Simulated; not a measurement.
A structure of (Al,Ga)N alloy cell Al3GaN4 (rock salt start) off equilibrium:

```yaml
crystal:
  lattice:
    - [0.00028, 4.12561, 4.12574]
    - [4.12602, 0.00000, 4.12602]
    - [4.12574, 4.12561, 0.00028]
  atoms:
    - { symbol: Al, position: [0.00000, 0.00000, 0.00000] }
    - { symbol: Al, position: [0.00000, 0.00000, 0.50000] }
    - { symbol: Ga, position: [0.00000, 0.50000, 0.00000] }
    - { symbol: Al, position: [0.00000, 0.50000, 0.50000] }
    - { symbol: Al, position: [0.50000, 0.00000, 0.00000] }
    - { symbol: Al, position: [0.50000, 0.00000, 0.50000] }
    - { symbol: Al, position: [0.50000, 0.50000, 0.00000] }
    - { symbol: Ga, position: [0.50000, 0.50000, 0.50000] }
    - { symbol: N, position: [0.25298, 0.24702, 0.25298] }
    - { symbol: N, position: [0.25000, 0.24280, 0.75000] }
    - { symbol: N, position: [0.24702, 0.75298, 0.24702] }
    - { symbol: N, position: [0.25000, 0.75720, 0.75000] }
    - { symbol: N, position: [0.75000, 0.24280, 0.25000] }
    - { symbol: N, position: [0.75298, 0.24702, 0.75298] }
    - { symbol: N, position: [0.75000, 0.75720, 0.25000] }
    - { symbol: N, position: [0.74702, 0.75298, 0.74702] }
```

The numbers are results of PBE (plane waves to 420 eV, PAW), not measurements. Scalar-relativistic, without spin–orbit coupling. Its k-point mesh 4×4×4, Fermi–Dirac width 0.01 eV.

Q: What forces act on the atoms (eV/Å, in the order given), and what is the pressure?

A: 
| atom | Fx | Fy | Fz |
|---|---|---|---|
| Al1 | 0.000 | 0.000 | 0.000 |
| Al2 | 0.000 | 0.000 | 0.000 |
| Ga3 | 0.000 | 0.000 | 0.000 |
| Al4 | 0.000 | 0.000 | 0.000 |
| Al5 | 0.000 | 0.000 | 0.000 |
| Al6 | 0.000 | 0.000 | 0.000 |
| Al7 | 0.000 | 0.000 | 0.000 |
| Ga8 | 0.000 | 0.000 | 0.000 |
| N9 | 0.000 | 0.094 | 0.000 |
| N10 | -0.055 | 0.000 | -0.055 |
| N11 | 0.000 | -0.094 | 0.000 |
| N12 | 0.055 | 0.000 | 0.055 |
| N13 | -0.055 | 0.000 | -0.055 |
| N14 | 0.000 | 0.094 | 0.000 |
| N15 | 0.055 | 0.000 | 0.055 |
| N16 | 0.000 | -0.094 | 0.000 |

Pressure: -0.48 GPa.
